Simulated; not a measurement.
Start of a relaxation of (GaN)10/(TiC)4 rock salt (001) superlattice on TiC (GaN held in this type, which need not be the stable form):

```
CELL_PARAMETERS angstrom
      3.06407     0.00000     0.00000
      0.00000     3.06407     0.00000
      0.00000     0.00000    29.73342
ATOMIC_POSITIONS crystal
  Ga 0.00000 0.00000 0.00000
  N  0.50000 0.50000 0.00000
  Ga 0.50000 0.50000 0.07086
  N  0.00000 0.00000 0.07086
  Ga 0.00000 0.00000 0.14172
  N  0.50000 0.50000 0.14172
  Ga 0.50000 0.50000 0.21257
  N  0.00000 0.00000 0.21257
  Ga 0.00000 0.00000 0.28343
  N  0.50000 0.50000 0.28343
  Ga 0.50000 0.50000 0.35429
  N  0.00000 0.00000 0.35429
  Ga 0.00000 0.00000 0.42515
  N  0.50000 0.50000 0.42515
  Ga 0.50000 0.50000 0.49600
  N  0.00000 0.00000 0.49600
  Ga 0.00000 0.00000 0.56686
  N  0.50000 0.50000 0.56686
  Ga 0.50000 0.50000 0.63772
  N  0.00000 0.00000 0.63772
  Ti 0.00000 0.00000 0.70958
  C  0.50000 0.50000 0.70958
  Ti 0.50000 0.50000 0.78243
  C  0.00000 0.00000 0.78243
  Ti 0.00000 0.00000 0.85529
  C  0.50000 0.50000 0.85529
  Ti 0.50000 0.50000 0.92814
  C  0.00000 0.00000 0.92814
```

Method: PBE (plane waves to 420 eV, PAW). Scalar-relativistic, without spin–orbit coupling; the runs are not spin-polarised. Its k-point mesh 12×12×2, Fermi–Dirac width 0.05 eV.

Held fixed: cell quantities a, b, angles; free forces relaxed under 0.02 eV/Å.

Task: What does it relax into, and how much energy is released?

Result: The energy falls by 0.037 eV, and the end has space group P4/nmm, which the start had and the run cannot lower.

```
CELL_PARAMETERS angstrom
      3.06407     0.00000     0.00000
      0.00000     3.06407     0.00000
      0.00000     0.00000    29.80561
ATOMIC_POSITIONS crystal
  Ga 0.00000 0.00000 0.00079
  N  0.50000 0.50000 0.00191
  Ga 0.50000 0.50000 0.07183
  N  0.00000 0.00000 0.07178
  Ga 0.00000 0.00000 0.14243
  N  0.50000 0.50000 0.14243
  Ga 0.50000 0.50000 0.21301
  N  0.00000 0.00000 0.21300
  Ga 0.00000 0.00000 0.28358
  N  0.50000 0.50000 0.28357
  Ga 0.50000 0.50000 0.35414
  N  0.00000 0.00000 0.35415
  Ga 0.00000 0.00000 0.42471
  N  0.50000 0.50000 0.42472
  Ga 0.50000 0.50000 0.49529
  N  0.00000 0.00000 0.49529
  Ga 0.00000 0.00000 0.56589
  N  0.50000 0.50000 0.56594
  Ga 0.50000 0.50000 0.63693
  N  0.00000 0.00000 0.63581
  Ti 0.00000 0.00000 0.70974
  C  0.50000 0.50000 0.70957
  Ti 0.50000 0.50000 0.78259
  C  0.00000 0.00000 0.78230
  Ti 0.00000 0.00000 0.85513
  C  0.50000 0.50000 0.85542
  Ti 0.50000 0.50000 0.92798
  C  0.00000 0.00000 0.92815
```
